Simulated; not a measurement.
CuI under load (space group P6_3mc), PBEsol with spin-orbit coupling, rigid bands. Condition of this run: hydrostatic pressure 5 GPa (the target of the relaxation). Band gap 1.27 eV, N_c = 1.53e18 cm⁻³ and N_v = 1.08e19 cm⁻³ at 300 K, conductivity masses along y (a = (4.07, 0.00, 0.00) Å; b = (-2.03, 3.52, 0.00) Å; c = (0.00, 0.00, 6.74) Å) of 0.167 mₑ (electrons) and 0.512 mₑ (holes). Take k_BT = 0.02585 eV.

Problem. Find the intrinsic carrier density and the intrinsic Fermi level.

Solution. n_i = √(N_c N_v) exp(−E_g/2k_BT) = 4.06e18 × exp(−24.56) = 8.7e7 cm⁻³. The level lies (k_BT/2) ln(N_v/N_c) = 25 meV from mid-gap (positive towards the conduction band). Each 0.1 eV added to the gap lowers n_i by a factor of 6.9.

Problem. What thermal injection velocity √(2k_BT/πm) limits a ballistic channel along the direction named?

Solution. 1.32e7 cm/s for electrons and 7.52e6 cm/s for holes, a ratio of √(m_h/m_e) = 1.75, for dilute carriers.

Problem. What built-in voltage has an abrupt junction with N_A = 1e16 and N_D = 1e17 cm⁻³, all dopants ionised?

Solution. V_bi = E_g/e − (k_BT/e) ln(N_c N_v/(N_A N_D)) = 1.27 − 0.02585 × 9.71 = 1.02 V, for the computed gap.

Rigid bands with the computed gap; masses take one relaxation time for all states.
